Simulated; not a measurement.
A 53-atom cell of Nb vacancy + Ti on the Nb site in bcc Nb, charge 0, off equilibrium (a step of a relaxation). These are PBE, PAW (plane waves to 420 eV) values and carry that method's errors. 4×4×4 shifted k-points, no spin polarisation. The relaxation began from host sites. No random moves were made, so the site's symmetry is held.

```
53
Lattice="9.933 0.000 0.000 0.000 9.933 0.000 0.000 0.000 9.933" Properties=species:S:1:pos:R:3 pbc="T T T"
Ti     1.655     1.655     1.655
Nb     0.000     0.000     3.311
Nb     1.655     1.655     4.966
Nb     0.000     0.000     6.622
Nb     1.655     1.655     8.277
Nb     0.000     3.311     0.000
Nb     1.655     4.966     1.655
Nb     0.000     3.311     3.311
Nb     1.655     4.966     4.966
Nb     0.000     3.311     6.622
Nb     1.655     4.966     8.277
Nb     0.000     6.622     0.000
Nb     1.655     8.277     1.655
Nb     0.000     6.622     3.311
Nb     1.655     8.277     4.966
Nb     0.000     6.622     6.622
Nb     1.655     8.277     8.277
Nb     3.311     0.000     0.000
Nb     4.966     1.655     1.655
Nb     3.311     0.000     3.311
Nb     4.966     1.655     4.966
Nb     3.311     0.000     6.622
Nb     4.966     1.655     8.277
Nb     3.311     3.311     0.000
Nb     4.966     4.966     1.655
Nb     3.311     3.311     3.311
Nb     4.966     4.966     4.966
Nb     3.311     3.311     6.622
Nb     4.966     4.966     8.277
Nb     3.311     6.622     0.000
Nb     4.966     8.277     1.655
Nb     3.311     6.622     3.311
Nb     4.966     8.277     4.966
Nb     3.311     6.622     6.622
Nb     4.966     8.277     8.277
Nb     6.622     0.000     0.000
Nb     8.277     1.655     1.655
Nb     6.622     0.000     3.311
Nb     8.277     1.655     4.966
Nb     6.622     0.000     6.622
Nb     8.277     1.655     8.277
Nb     6.622     3.311     0.000
Nb     8.277     4.966     1.655
Nb     6.622     3.311     3.311
Nb     8.277     4.966     4.966
Nb     6.622     3.311     6.622
Nb     8.277     4.966     8.277
Nb     6.622     6.622     0.000
Nb     8.277     8.277     1.655
Nb     6.622     6.622     3.311
Nb     8.277     8.277     4.966
Nb     6.622     6.622     6.622
Nb     8.277     8.277     8.277
```

Q: Which atoms (counted from 1) feel the largest forces, and how much energy is released by the end of this relaxation?

A: 
```
atom     Fx     Fy     Fz  size (eV/Å)
----  -----  -----  -----  -----------
Nb13  -0.14   0.27  -0.14         0.33
Nb37   0.27  -0.14  -0.14         0.33
Nb5   -0.14  -0.14   0.27         0.33
Nb53   0.19   0.19   0.19         0.33
```
Relaxation lowers the energy by 0.30 eV.
